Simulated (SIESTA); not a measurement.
**Worked example: self-consistent single point of a (101) slab of TaN (cut from a parent of space group no. 225; 24 atoms in the cell) in SIESTA**

Method of the run: GGA PBE, numerical atomic orbitals DZP, PseudoDojo PBE standard norm-conserving potentials (rewritten from UPF to PSML) in SIESTA.

Input:

```
# files in the folder: Ta.psml N.psml (PseudoDojo PBE standard)
SystemName  TaN
SystemLabel tan

NumberOfAtoms                24
NumberOfSpecies              2
%block ChemicalSpeciesLabel
  1 73 Ta
  2 7 N
%endblock ChemicalSpeciesLabel
LatticeConstant              1.0 Bohr
%block LatticeVectors
     8.531435041    0.000000000    0.000000000
     0.000000000   12.065272027    0.000000000
     0.000000000    0.000000000   41.230611505
%endblock LatticeVectors
AtomicCoordinatesFormat      ScaledCartesian
%block AtomicCoordinatesAndAtomicSpecies
     0.000000000   10.557113024   13.228099550  1
     4.265717521    1.508159003   16.183056246  1
     0.000000000    4.524477010   13.228099550  1
     4.265717521    7.540795017   16.183056246  1
     0.000000000    4.524477010   19.137806789  1
     4.265717521    7.540795017   22.092804716  1
     0.000000000   10.557113024   19.137806789  1
     4.265717521    1.508159003   22.092804716  1
     0.000000000   10.557113024   25.047555259  1
     4.265717521    1.508159003   28.002511955  1
     0.000000000    4.524477010   25.047555259  1
     4.265717521    7.540795017   28.002511955  1
     0.000000000    7.540795017   16.183056246  2
     4.265717521    4.524477010   13.228099550  2
     0.000000000    1.508159003   16.183056246  2
     4.265717521   10.557113024   13.228099550  2
     0.000000000    1.508159003   22.092804716  2
     4.265717521   10.557113024   19.137806789  2
     0.000000000    7.540795017   22.092804716  2
     4.265717521    4.524477010   19.137806789  2
     0.000000000    7.540795017   28.002511955  2
     4.265717521    4.524477010   25.047555259  2
     0.000000000    1.508159003   28.002511955  2
     4.265717521   10.557113024   25.047555259  2
%endblock AtomicCoordinatesAndAtomicSpecies

XC.functional                GGA
XC.authors                   PBE
PAO.BasisSize                DZP
PAO.EnergyShift              0.01 Ry
MeshCutoff                   300 Ry
%block kgrid.MonkhorstPack
    5   0   0  0.0
    0   4   0  0.0
    0   0   1  0.0
%endblock kgrid.MonkhorstPack
OccupationFunction           FD
ElectronicTemperature        100.0 meV

MaxSCFIterations             150
SCF.Mixer.Method             Pulay
SCF.Mixer.Weight             0.1
SCF.Mixer.History            6
SCF.DM.Tolerance             1.0E-04
Diag.ParallelOverK           true
WriteForces                  true
```

Output (repeated stretches shortened):

```
reinit: Reading from file input.fdf

reinit: System Name: TaN
reinit: System Label: tan

coor:   Atomic-coordinates input format  =     Cartesian coordinates
coor:                                          (in units of alat)

siesta: Atomic coordinates (Bohr) and species
siesta:      0.00000  10.55711  13.22810  1        1
siesta:      4.26572   1.50816  16.18306  1        2
siesta:      0.00000   4.52448  13.22810  1        3
siesta:      4.26572   7.54080  16.18306  1        4
siesta:      0.00000   4.52448  19.13781  1        5
siesta:      4.26572   7.54080  22.09280  1        6
siesta:      0.00000  10.55711  19.13781  1        7
siesta:      4.26572   1.50816  22.09280  1        8
siesta:      0.00000  10.55711  25.04756  1        9
siesta:      4.26572   1.50816  28.00251  1       10
siesta:      0.00000   4.52448  25.04756  1       11
siesta:      4.26572   7.54080  28.00251  1       12
siesta:      0.00000   7.54080  16.18306  2       13
siesta:      4.26572   4.52448  13.22810  2       14
siesta:      0.00000   1.50816  16.18306  2       15
siesta:      4.26572  10.55711  13.22810  2       16
siesta:      0.00000   1.50816  22.09280  2       17
siesta:      4.26572  10.55711  19.13781  2       18
siesta:      0.00000   7.54080  22.09280  2       19
siesta:      4.26572   4.52448  19.13781  2       20
siesta:      0.00000   7.54080  28.00251  2       21
siesta:      4.26572   4.52448  25.04756  2       22
siesta:      0.00000   1.50816  28.00251  2       23
siesta:      4.26572  10.55711  25.04756  2       24

siesta: System type = slab

initatomlists: Number of atoms, orbitals, and projectors:     24   384   480

siesta: ******************** Simulation parameters ****************************
redata: Spin configuration                          = none
redata: Time-Reversal Symmetry                      = T
redata: Number of Atomic Species                    =        2
   [... lines left out ...]
diag: Parallel distribution                         =     1 x     1
diag: Used triangular part                          = Lower
diag: Absolute tolerance                            =  0.100E-15
diag: Orthogonalization factor                      =  0.100E-05
diag: Memory factor                                 =  1.0000

superc: Internal auxiliary supercell:     5 x     3 x     1  =      15
superc: Number of atoms, orbitals, and projectors:    360   5760   7200

                        Single-point calculation

superc: Internal auxiliary supercell:     5 x     3 x     1  =      15
superc: Number of atoms, orbitals, and projectors:    360   5760   7200

outcell: Unit cell vectors (Ang):
        4.514641    0.000000    0.000000
        0.000000    6.384667    0.000000
        0.000000    0.000000   21.818300

outcell: Cell vector modules (Ang)   :    4.514641    6.384667   21.818300
outcell: Cell angles (23,13,12) (deg):     90.0000     90.0000     90.0000
outcell: Cell volume (Ang**3)        :    628.9011
new_DM -- step:     1
Initializing Density Matrix...

Attempting to read DM from file... Failed...
DM filled with atomic data:

InitMesh: MESH = 48 x 72 x 240 = 829440
InitMesh: Mesh cutoff (required, used) =   300.000   312.419 Ry

stepf: Fermi-Dirac step function
        iscf     Eharris(eV)        E_KS(eV)     FreeEng(eV)     dDmax    Ef(eV) dHmax(eV)
   scf:    1   -24383.725555   -24551.996851   -24552.383561  1.347285 -1.307102 24.237693
   scf:    2   -24575.062324   -24591.249172   -24591.720588  0.466969 -1.974896 19.196766
   scf:    3   -24620.618876   -24616.910175   -24617.330205  0.296534 -1.897546 10.526582
   scf:    4   -24641.990546   -24640.744588   -24641.232031  0.296813 -2.620611  3.208186
   scf:    5   -24615.028424   -24633.549165   -24634.030127  0.167601 -2.475794  6.369324
   scf:    6   -24645.919705   -24641.122862   -24641.622157  0.091217 -2.676644  2.930653
   scf:    7   -24641.990693   -24641.580168   -24642.089262  0.029232 -2.747129  2.079258
   scf:    8   -24642.603061   -24642.459501   -24642.984861  0.068766 -2.879333  0.189427
   scf:    9   -24642.459466   -24642.465030   -24642.991263  0.005279 -2.883198  0.287457
   scf:   10   -24642.467457   -24642.469514   -24642.995552  0.003478 -2.881962  0.133985
   scf:   11   -24642.470879   -24642.470533   -24642.995606  0.003289 -2.874750  0.073748
   scf:   12   -24642.474402   -24642.472772   -24642.998335  0.003864 -2.877266  0.051492
   scf:   13   -24642.473868   -24642.473358   -24642.999034  0.001526 -2.878283  0.041031
   scf:   14   -24642.473543   -24642.473507   -24642.999506  0.002347 -2.881591  0.009833
   scf:   15   -24642.473736   -24642.473629   -24642.999553  0.000508 -2.882086  0.006689
   scf:   16   -24642.473861   -24642.473745   -24642.999568  0.000366 -2.881847  0.005348
   scf:   17   -24642.474054   -24642.473902   -24642.999584  0.000523 -2.882055  0.007448
   scf:   18   -24642.473873   -24642.473889   -24642.999585  0.000072 -2.882054  0.003446
   scf:   19   -24642.474060   -24642.473975   -24642.999589  0.000291 -2.882091  0.001250
   scf:   20   -24642.473996   -24642.473986   -24642.999590  0.000090 -2.882152  0.000842
SCF Convergence by DM+H criterion
max |DM_out - DM_in|         :     0.0000904212
max |H_out - H_in|      (eV) :     0.0008420564
SCF cycle converged after 20 iterations

Using DM_out to compute the final energy and forces

siesta: E_KS(eV) =           -24642.4740

siesta: E_KS - E_eggbox =    -24642.4740

siesta: Atomic forces (eV/Ang):
     1    0.000000    0.000000    2.007861
     2    0.000000   -0.000000   -1.454539
     3    0.000000   -0.000000    2.007861
   [... 21 lines left out ...]
   Tot    0.000000   -0.000000    0.000000
   Max    2.007911
   Res    0.632118    sqrt( Sum f_i^2 / 3N )
   Max    2.007911    constrained

Stress tensor Voigt[x,y,z,yz,xz,xy] (kbar):      149.04       64.38       44.07        0.00        0.00       -0.00
(Free)E + p*V (eV/cell)   -24676.6890
Target enthalpy (eV/cell)   -24642.9996

siesta: Program's energy decomposition (eV):
siesta: Ebs     =     -5725.408242
siesta: Eions   =     33753.800808
siesta: Ena     =      5533.622878
siesta: Ekin    =      7821.437196
siesta: Enl     =      1205.775444
siesta: Eso     =         0.000000
siesta: Edftu   =         0.000000
siesta: DEna    =       339.658875
siesta: DUscf   =        18.082402
siesta: DUext   =         0.000000
siesta: Ex      =     -5403.012856
siesta: Ec      =      -404.237116
siesta: Exc     =     -5807.249972
siesta: Eharris =    -24642.473996
siesta: Etot    =    -24642.473986
siesta: FreeEng =    -24642.999590

siesta: Atomic forces (eV/Ang):
siesta:      1    0.000000    0.000000    2.007861
siesta:      2    0.000000   -0.000000   -1.454539
siesta:      3    0.000000   -0.000000    2.007861
siesta:      4    0.000000    0.000000   -1.454539
siesta:      5   -0.000000   -0.000000    0.287175
siesta:      6   -0.000000    0.000000   -0.287212
siesta:      7   -0.000000   -0.000000    0.287175
siesta:      8   -0.000000   -0.000000   -0.287212
siesta:      9    0.000000   -0.000000    1.454517
siesta:     10    0.000000   -0.000000   -2.007911
siesta:     11    0.000000    0.000000    1.454517
siesta:     12    0.000000    0.000000   -2.007911
siesta:     13    0.000000   -0.000000   -0.777057
siesta:     14   -0.000000   -0.000000    0.268805
siesta:     15    0.000000    0.000000   -0.777057
siesta:     16   -0.000000   -0.000000    0.268805
siesta:     17    0.000000    0.000000   -0.535194
siesta:     18    0.000000   -0.000000    0.535242
siesta:     19    0.000000   -0.000000   -0.535194
siesta:     20    0.000000    0.000000    0.535242
siesta:     21    0.000000   -0.000000   -0.268795
siesta:     22   -0.000000    0.000000    0.777109
siesta:     23    0.000000    0.000000   -0.268795
siesta:     24   -0.000000   -0.000000    0.777109
siesta: ----------------------------------------
siesta:    Tot    0.000000   -0.000000    0.000000

siesta: Stress tensor (static) (eV/Ang**3):
siesta:     0.093023   -0.000000    0.000000
siesta:    -0.000000    0.040180   -0.000000
siesta:     0.000000    0.000000    0.027503

siesta: Cell volume =        628.901139 Ang**3

siesta: Pressure (static):
siesta:                Solid            Molecule  Units
siesta:          -0.00058344         -0.00048394  Ry/Bohr**3
siesta:          -0.05356875         -0.04443371  eV/Ang**3
siesta:         -85.82659888        -71.19065796  kBar

siesta: Electric dipole (a.u.)  =    0.000000    0.000000    0.000069
siesta: Electric dipole (Debye) =    0.000000    0.000000    0.000176
```

The run converged in 20 iterations.

The starting cell comes from a database of computed structures (which also holds hypothetical and non-ambient phases and stackings), without a prior relaxation at this level. The slab is cut from that crystal, and its faces are unrelaxed. Its lattice was rescaled in the plane by a random factor within 2.5 % of one. Spin polarisation is off. Values carry the incompleteness of an atom-centred basis. Forces in this geometry exceed 1 eV/Å.

Cost on one core of a shared machine: roughly 2 min.
